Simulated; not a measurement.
# Response to strain in KI

The parent structure is KI in the rock salt structure (space group Fm-3m, No. 225; a = 7.006 Å). Axes: x, y, z lie along the cube axes.

Strains are applied to the cell and any free atomic positions relax.

Level of theory: PBEsol, PAW, 420 eV (no SOC).

Notes on the quantities. pressure: mean of the normal stresses, compression positive; energy relative to the base: free energy F.

| case | pressure | energy relative to the base | electron mass | volume per atom | band gap |
|---|---|---|---|---|---|
| base | 0.01 GPa | 0 meV/atom | 0.32 mₑ (at Γ) | 42.98 Å³ | 3.87 eV |
| uniaxial strain ε_zz = −1.50 % | 0.21 GPa | +1.0 meV/atom | 0.32 mₑ (at Γ) | 42.33 Å³ | 3.90 eV |
| uniaxial strain ε_zz = −1.00 % | 0.14 GPa | +0.4 meV/atom | 0.32 mₑ (at Γ) | 42.55 Å³ | 3.89 eV |
| uniaxial strain ε_zz = −0.50 % | 0.07 GPa | +0.1 meV/atom | 0.32 mₑ (at Γ) | 42.76 Å³ | 3.88 eV |
| uniaxial strain ε_zz = +0.50 % | -0.05 GPa | +0.1 meV/atom | 0.32 mₑ (at Γ) | 43.19 Å³ | 3.86 eV |
| uniaxial strain ε_zz = +1.00 % | -0.11 GPa | +0.4 meV/atom | 0.32 mₑ (at Γ) | 43.41 Å³ | 3.85 eV |
| uniaxial strain ε_zz = +1.50 % | -0.16 GPa | +0.8 meV/atom | 0.32 mₑ (at Γ) | 43.62 Å³ | 3.84 eV |
| uniaxial strain ε_zz = +2.00 % | -0.21 GPa | +1.4 meV/atom | 0.32 mₑ (at Γ) | 43.84 Å³ | 3.83 eV |
| uniaxial strain ε_zz = +2.50 % | -0.25 GPa | +2.2 meV/atom | – | 44.05 Å³ | 3.82 eV |
| uniaxial strain ε_zz = +3.00 % | -0.30 GPa | +3.0 meV/atom | 0.31 mₑ along z, 0.33 mₑ across (at Γ) | 44.27 Å³ | 3.81 eV |

Spin-orbit coupling, missing from the scalar runs, can matter with I. Masses are band curvatures over ±0.01 Å⁻¹ around the edge. No phonon test of stability was made.
